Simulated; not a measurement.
The work function (top / bottom face where they differ) in a series of structures.

Cell A: a slab of Mo (bcc, Im-3m) cut along (110), 7 atoms, oblique cell of 3.16 × 2.74 Å (7.1 Å²), symmetry Cmmm within 0.02 Å, 13.2 Å thick under 16 Å of vacuum, in-plane vectors held at the crystal's; planes from bottom to top: Mo × 7; all atoms within 0.5 Å of the crystal's sites, in a cell too small to show a reconstruction; spin state with PBE: run without spin, k-point mesh 18×21×1.
```xyz
7
Lattice="3.1611 0.0000 0.0000 1.5806 2.2352 0.0000 0.0000 0.0000 29.4115" Properties=species:S:1:pos:R:3 pbc="T T T"
Mo     0.0000     0.0000     8.0918
Mo     1.5806     0.0000    10.2221
Mo     0.0000     0.0000    12.4693
Mo     1.5806     0.0000    14.7057
Mo     0.0000     0.0000    16.9422
Mo     1.5806     0.0000    19.1893
Mo     0.0000     0.0000    21.3196
```

Cell B: a slab of Mo (bcc, Im-3m) cut along (110), 16 atoms, oblique cell of 6.32 × 2.74 Å (14.1 Å²), symmetry Pm within 0.02 Å, 15.6 Å thick under 17 Å of vacuum, in-plane vectors held at the crystal's; planes from bottom to top: N | Mo2 × 7 | N; added, foreign or displaced atoms, above the top plane and below the bottom plane: two times N bound to 3 Mo at 1.93–2.05 Å; spin state with PBE: run without spin, k-point mesh 9×21×1.
```
Mo7N
1.0
    6.32223     0.00000     0.00000
    1.58056     2.23525     0.00000
    0.00000     0.00000    32.09442
Mo N
14 2
Direct
  0.99468   0.03950   0.28935
  0.49837   0.96924   0.29172
  0.75069   0.99646   0.36117
  0.24897   0.99762   0.36012
  0.99895   0.99532   0.43046
  0.49842   0.00660   0.43041
  0.74850   0.00242   0.50000
  0.24910   0.99966   0.50000
  0.99895   0.99532   0.56954
  0.49842   0.00660   0.56959
  0.75069   0.99646   0.63883
  0.24897   0.99762   0.63988
  0.99468   0.03950   0.71065
  0.49837   0.96924   0.70828
  0.19862   0.24422   0.74258
  0.19862   0.24422   0.25742
```

Computed with an electronic-structure code (plane waves, PAW), its PAW set soft_1, cutoff 420 eV, 500 eV for r2SCAN. The structures are at rest with PBE, within the held lattices; other levels are single points on them. Neutral cells; Fermi-Dirac smearing of at most 0.10 eV in the solids, energies taken to zero width. The lattices are those relaxed with PBE, so at other levels the solids can be strained, which adds to the spread. The structures are the rest points that the relaxations reached, not proven lowest. The d electrons get no Hubbard U. Values are for these cell sizes. Spin-orbit coupling is left out. A dispersion term ran beside these levels; it doesn't touch the electrons. Vacuum level less Fermi level; the slabs are metallic.

Question: Predict the work function (top / bottom face where they differ) (eV) of each cell with PBE.

Answer: 
| system | PBE |
|---|---|
| A | 4.54 |
| B | 5.54 |

With PBE the top face's value of B exceeds that of A by 1 eV.

Question: How do the other levels compare?

Answer: 
```json
[
 {"system": "A", "r2SCAN": "4.58"},
 {"system": "B", "r2SCAN": "5.64"}
]
```

With r2SCAN the top face's value of B exceeds that of A by 1.06 eV.

The program is a first-principles code.
